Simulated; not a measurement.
## P: point defects

The parent structure is a 32-atom supercell of P in the black-P type structure (space group Cmce, No. 64; a = 3.3499 Å, b = 9.8982 Å, c = 3.8267 Å; layered, stacked along the Cartesian y axis) at its relaxed geometry. At this level c comes out much shorter than measured and the host is a metal, whereas real black phosphorus is a semiconductor.

One neutral defect a cell, atoms relaxed at fixed cell.

Computed with PBEsol-D3(BJ), scalar-relativistic without spin-orbit coupling.

Candidates:
(a) P vacancy
(b) P interstitial (started 1.84 Å from the nearest host atom)
(c) Al on a P site

Problem. Order them by largest displacement of a host atom from its site in the perfect cell, lowest first.

Solution. (c) Al on a P site (0.15 Å), (b) P interstitial (started 1.84 Å from the nearest host atom) (0.64 Å), (a) P vacancy (0.86 Å)

In so small a cell the defect repeats every 8 to 10 Å: this is an ordered compound, not a dilute defect. All final runs are without spin polarisation.
